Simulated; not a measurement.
A series of runs on In2NiS4 (Fd-3m, 14 atoms in the cell)

```
In2NiS4
1.0
    0.00000     5.16848     5.16848
    5.16848     0.00000     5.16848
    5.16848     5.16848     0.00000
In Ni S
4 2 8
Direct
  0.62500   0.62500   0.62500
  0.12500   0.62500   0.62500
  0.62500   0.62500   0.12500
  0.62500   0.12500   0.62500
  0.00000   0.00000   0.00000
  0.25000   0.25000   0.25000
  0.38400   0.38400   0.38400
  0.40200   0.86600   0.86600
  0.38400   0.38400   0.84800
  0.86600   0.40200   0.86600
  0.84800   0.38400   0.38400
  0.86600   0.86600   0.86600
  0.38400   0.84800   0.38400
  0.86600   0.86600   0.40200
```
Moments meant for the start (each program seeds them in its own way; μB, in the order of the atoms In In In In Ni Ni S S S S S S S S): 0.0 0.0 0.0 0.0 2.0 2.0 0.0 0.0 0.0 0.0 0.0 0.0 0.0 0.0.

Base run A: LDA (PW92), default PAW files made with PBE, self-consistent single point.

Its settings: basis.ecutwfc = 30.9 Ry; kpoints.mp_grid.grid = 3 3 3; hamiltonian.xc = lda; hamiltonian.pseudopotentials = {kind: paw} (the program's default PAW files); magnetization.spin_polarized = true; scf.occupations.method = gaussian; scf.occupations.width = 0.02 Ry.

The starting cell comes from a database of published, mostly measured structures (it also holds non-ambient and calculated ones), without a prior relaxation at this level. It is an ordered normal spinel with all Ni on tetrahedral sites, a hypothetical arrangement: the real compound is largely an inverse spinel, with Ni on octahedral sites. Its lattice was rescaled by a random factor within 2.5 % of one. The magnetic order is the one reached from the typed start; others were not searched systematically. The program warned that, by what it read of turns of the moments, another magnetic order lies lower. In the base run, with a pressure of about 4 GPa the cell is away from its equilibrium volume at this level. In the base run, forces exceed 1 eV/Å. The program's pressure includes its estimate of the finite-basis (Pulay) stress.

ΔF is the free energy per atom less that of run A. 

Runs B, C, D sample the zone with one or two k-points, far too few for so small a cell.

Run A gave: pressure (GPa) 4.24; largest force (eV/Å) 2.538; size of the net moment (μB/atom) 0.23; TS (meV/atom) 26.3; k-points 4.

Runs:
- B: kpoints.mp_grid.grid, scf.occupations.width = 1 1 1, 0.0022 Ry
- C: kpoints.mp_grid.grid, scf.occupations.width = 1 1 1, 0.0073 Ry
- D: kpoints.mp_grid.grid, scf.occupations.width = 1 1 1, 0.022 Ry
- E: kpoints.mp_grid.grid, scf.occupations.width = 2 2 2, 0.0022 Ry
- F: kpoints.mp_grid.grid, scf.occupations.width = 2 2 2, 0.0073 Ry
- G: kpoints.mp_grid.grid, scf.occupations.width = 2 2 2, 0.022 Ry
- H: kpoints.mp_grid.grid, scf.occupations.width = 3 3 3, 0.0022 Ry
- I: kpoints.mp_grid.grid, scf.occupations.width = 3 3 3, 0.0073 Ry
- J: kpoints.mp_grid.grid, scf.occupations.width = 3 3 3, 0.022 Ry
- K: kpoints.mp_grid.grid, scf.occupations.width = 4 4 4, 0.0022 Ry
- L: kpoints.mp_grid.grid, scf.occupations.width = 4 4 4, 0.0073 Ry
- M: kpoints.mp_grid.grid, scf.occupations.width = 4 4 4, 0.022 Ry

**Question.** What does run K change against A?

**Answer.** The free energy rises by 11.7 meV/atom, the pressure goes from 4.24 to 4.38 GPa, the largest force goes from 2.538 to 2.506 eV/Å and the size of the net moment goes from 0.23 to 0.29 μB/atom.

```tsv
run	ΔF (meV/atom)	pressure (GPa)	largest force (eV/Å)	size of the net moment (μB/atom)	TS (meV/atom)	k-points
A	0.00	4.24	2.538	0.23	26.3	4
B	763.1	10.30	1.948	0.29	1.6	1
C	759.1	10.29	1.959	0.29	5.9	1
D	739.8	10.20	1.996	0.27	42.6	1
E	27.3	4.63	2.477	0.29	0.8	3
F	25.3	4.60	2.485	0.29	3.4	3
G	13.3	4.49	2.528	0.25	28.8	3
H	11.5	4.30	2.531	0.28	0.3	4
I	10.5	4.29	2.525	0.28	2.5	4
J	-2.8	4.23	2.539	0.23	32.2	4
K	11.7	4.38	2.506	0.29	0.3	8
L	10.5	4.37	2.505	0.28	2.5	8
M	-2.1	4.29	2.526	0.24	31.3	8
```

Keys are those of the program.
